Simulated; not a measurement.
Starting structure for CH3 on the 1x1 (10-10) surface of wurtzite GaN (cut with top plane Ga + N), one in a 1x1 cell, started at the site 'top Ga #2'.

Host crystal: wurtzite GaN, with a band gap (PBE, scalar-relativistic without spin-orbit coupling).

```xyz
20
Lattice="3.2185 0.0000 0.0000 0.0000 5.2431 0.0000 0.0000 0.0000 28.5000" Properties=species:S:1:pos:R:3 pbc="T T T"
Ga     1.6092     5.3905     9.8846
N      1.6092     1.9573     9.6229
Ga     0.0000     2.5832    10.4285
N      0.0000     4.5528    10.5107
Ga     0.0000     5.2433    12.4420
N      0.0000     1.9626    12.3899
Ga     1.6092     2.5945    13.2937
N      1.6092     4.5739    13.3201
Ga     1.6092     5.2160    15.2063
N      1.6092     1.9523    15.1799
Ga     0.0000     2.6217    16.0580
N      0.0000     4.5842    16.1101
Ga     0.0000     5.2047    18.0715
N      0.0000     1.9312    17.9893
Ga     1.6092     2.7690    18.6154
N      1.6092     4.5788    18.8771
C      0.0000     5.2047    20.0771
H      1.0300     5.2047    20.4470
H     -0.5150     6.0968    20.4470
H     -0.5150     4.3127    20.4470
```

Calculation: PBE (plane waves to 420 eV, PAW).

Set-up: 20 atoms, 9.3 Å thick at the start under the adsorbate (thin: gaps and levels are the slab's own); mesh 6x4x1; 0.01 eV smearing; dipole correction on; 8 atoms held, the rest relaxed; no symmetry held; spin-polarised, no spin-orbit, no U, no dispersion correction. Held atoms (counted from 1): 1, 2, 3, 4, 5, 6, 7, 8.

Which atoms move most when this structure relaxes, how far, and what energy is gained?

the energy falls by 4.19 eV. The run ends with a moment of 1.0 μB a cell. At the end it is bonded to Ga. In PBE it is, or lies within 0.03 eV of, the lowest of the starts that converged. Moves over a fifth of the largest (Å, atoms counted from 1):

```json
[
 {"atom": "C17", "Δx": "1.59", "Δy": "2.09", "Δz": "0.84"},
 {"atom": "H19", "Δx": "1.59", "Δy": "1.98", "Δz": "1.04"},
 {"atom": "H18", "Δx": "1.56", "Δy": "1.99", "Δz": "0.86"},
 {"atom": "H20", "Δx": "1.58", "Δy": "2.03", "Δz": "0.60"}
]
```

Path of the relaxation:

| step | E − E_final (eV) |
|---|---|
| 1 | 4.187 |
| 5 | 1.747 |
| 9 | 1.334 |
| 13 | 1.167 |
| 18 | 1.030 |
| 22 | 0.440 |
| 27 | 0.014 |
| 31 | 0.000 |
